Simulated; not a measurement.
**PbTiO3: response to strain**

The reference is PbTiO3 (space group P4mm, No. 99; a = 3.8604 Å, c = 4.2601 Å). Axes: x, y, z lie along a, b, c of the conventional cell.

Strains are applied to the cell and any free atomic positions relax; under biaxial strain the out-of-plane vector relaxes too; under stress the whole cell relaxes.

The values are results of plane-wave PAW DFT at the PBEsol level (unnamed code 420 eV), spin-orbit coupling left out, not measurements.

Notes on the quantities. pressure: mean of the normal stresses, compression positive.

```csv
change,pressure,volume per atom,band gap
base,0.00 GPa,12.70 Å³,1.70 eV
"biaxial strain −3.46 %, plane normal [001], relaxed out of plane",2.77 GPa,13.16 Å³,1.77 eV
"biaxial strain −0.18 %, plane normal [001], relaxed out of plane",0.11 GPa,12.73 Å³,1.70 eV
"biaxial strain +4.00 %, plane normal [001], relaxed out of plane",(withheld),(withheld),(withheld)
isotropic strain +0.15 %,-0.51 GPa,12.75 Å³,1.70 eV
uniaxial strain ε_yy = +3.84 %,-4.48 GPa,13.19 Å³,1.72 eV
uniaxial strain ε_zz = +0.55 %,-0.34 GPa,12.77 Å³,1.71 eV
"uniaxial stress, 5 GPa compression along x",–,13.15 Å³,1.78 eV
```

**Question.** What belongs in the blanks?

**Answer.** 
- biaxial strain +4.00 %, plane normal [001], relaxed out of plane, pressure: -5.04 GPa
- biaxial strain +4.00 %, plane normal [001], relaxed out of plane, volume per atom: 12.74 Å³
- biaxial strain +4.00 %, plane normal [001], relaxed out of plane, band gap: 1.68 eV

Spin-orbit coupling, missing from the scalar runs, can matter with Pb. Beyond what the load breaks, stability against distortions was not tested. All final runs are without spin polarisation.
